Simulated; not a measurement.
# Point defect Al on the Zn site (Al_Zn) in wurtzite ZnO

Level of theory: PBE, PAW (plane waves to 420 eV). Cell: 96 sites, 3×2×2; final energies on a 2×2×2 shifted mesh. Site at the start: the Zn site. Energies of charged states are corrected for periodic images (point charge plus alignment at distant sites). Dielectric constants: PBE linear response of the host. Host gap at this level: 0.74 eV. A cell of this size leaves errors of a few tenths of an eV. The semilocal functional narrows the gap, so deep levels can fall outside it. Spin–orbit coupling is left out. Each state is the lowest found from its start.

Formation energies E_f are given with the Fermi level at the valence-band maximum. Chemical conditions: O-rich (Δμ(Zn) = -2.85 eV, Δμ(Al) = -7.45 eV, bounded by corundum; only phases computed here count, gases as isolated molecules at 0 K); Zn-rich (Δμ(Zn) = 0.00 eV, Δμ(Al) = -3.18 eV, bounded by corundum; only phases computed here count, gases as isolated molecules at 0 K). Reference phases: Al: fcc Al, Zn: hcp Zn.

Charges from +1 to −1 were run; one beyond them could lie lower near a band edge.

```csv
charge,moment (μB),largest move off a lattice site (Å),image correction with alignment (eV),"E_f, O-rich (eV)","E_f, Zn-rich (eV)"
+1,not spin-polarised,0.19,0.13,0.03,-1.39
0*,quenched,0.19,–,–,–
−1*,not spin-polarised,0.19,–,–,–
```

* At this level the carrier isn't localised at the defect: at charge 0 electrons occupy the conduction band; at charge −1 electrons occupy the conduction band. Such a state is shallow or no state of the defect, and this cell gives it no level.

Starting moments that weren't kept: charge 0 began with 1 μB and ended with 0.0.

Flagged in the runs: a doubtful potential alignment, a host whose relaxation on this sampling wasn't shown to rest.
